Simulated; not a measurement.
BeTe under load (space group I-4m2), PBEsol with spin-orbit coupling, rigid bands. Condition of this run: biaxial stress xx = yy = -1 GPa (compression positive) (the target of the relaxation). Band gap 1.46 eV, N_c = 8.38e18 cm⁻³ and N_v = 5.75e18 cm⁻³ at 300 K, conductivity masses along y (a = (0.00, 2.83, 2.78) Å; b = (2.83, 0.00, 2.78) Å; c = (2.83, 2.83, 0.00) Å) of 0.275 mₑ (electrons) and 0.414 mₑ (holes). Take k_BT = 0.02585 eV.

### Question
What built-in voltage has an abrupt junction with N_A = 1e17 and N_D = 1e17 cm⁻³, all dopants ionised?

### Answer
V_bi = E_g/e − (k_BT/e) ln(N_c N_v/(N_A N_D)) = 1.46 − 0.02585 × 8.48 = 1.24 V, for the computed gap.

### Question
A film of it is 8 nm thick, with its normal along the direction named. Estimate the confinement energies in an infinite well.

### Answer
ħ²π²/(2m t²) = 0.376 eV·nm²/(m/mₑ × t²) gives 21.4 meV for electrons and 14.2 meV for holes, so the gap would widen to about 1.50 eV. Finite barriers and nonparabolic bands lower this, and with several valleys or bands the heaviest mass along the normal sets the lowest level, not this average.

### Question
What thermal injection velocity √(2k_BT/πm) limits a ballistic channel along the direction named?

### Answer
1.03e7 cm/s for electrons and 8.36e6 cm/s for holes, a ratio of √(m_h/m_e) = 1.23, for dilute carriers.

Rigid bands with the computed gap; masses take one relaxation time for all states.
